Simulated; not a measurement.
Consider BAs in the zinc blende structure (space group F-43m, No. 216; a = 4.7679 Å). Axes: x, y, z lie along the cube axes.

The values are results of PBEsol, no spin-orbit coupling, not measurements.

Now apply this change: the cell is compressed by 0.50 % along z with no lateral relaxation; the atoms relax in the strained cell.

Question: Predict the stress tensor and what it implies for the stiffness.

Answer: Stress of the strained cell less that of the base (GPa, compression positive):
```
   0.37    0.00    0.00
   0.00    0.37    0.00
   0.00    0.00    1.40
```

Then −Δσ_ii/ε with ε = -0.0050 gives relaxed-ion elastic constants: C33 ≈ 279 GPa, C13 ≈ 74 GPa and C23 ≈ 74 GPa.

No phonon test of stability was made.
